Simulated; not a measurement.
Mg2Si (Fm-3m), r2SCAN, rigid bands run with an electronic-structure code. Condition of this run: functional r2SCAN on the same cell. Band gap 0.44 eV, N_c = 1.20e19 cm⁻³ and N_v = 6.64e19 cm⁻³ at 300 K, conductivity masses of 0.283 mₑ (electrons) and 0.391 mₑ (holes). Take k_BT = 0.02585 eV.

Problem. What built-in voltage has an abrupt junction with N_A = 1e17 and N_D = 1e18 cm⁻³, all dopants ionised?

Solution. V_bi = E_g/e − (k_BT/e) ln(N_c N_v/(N_A N_D)) = 0.44 − 0.02585 × 8.98 = 0.21 V, for the computed gap.

Problem. A film of it is 5 nm thick. Estimate the confinement energies in an infinite well.

Solution. ħ²π²/(2m t²) = 0.376 eV·nm²/(m/mₑ × t²) gives 53.1 meV for electrons and 38.5 meV for holes, so the gap would widen to about 0.53 eV. Finite barriers and nonparabolic bands lower this, and with several valleys or bands the heaviest mass along the normal sets the lowest level, not this average.

Problem. What thermal injection velocity √(2k_BT/πm) limits a ballistic channel?

Solution. 1.01e7 cm/s for electrons and 8.60e6 cm/s for holes, a ratio of √(m_h/m_e) = 1.18, for dilute carriers.

Rigid bands with the computed gap; masses take one relaxation time for all states. Spin-orbit coupling is left out; where it splits the top of the valence band, N_v and the p-type Seebeck coefficient come out somewhat high without it. Geometry: cell and atoms relaxed with PBEsol.
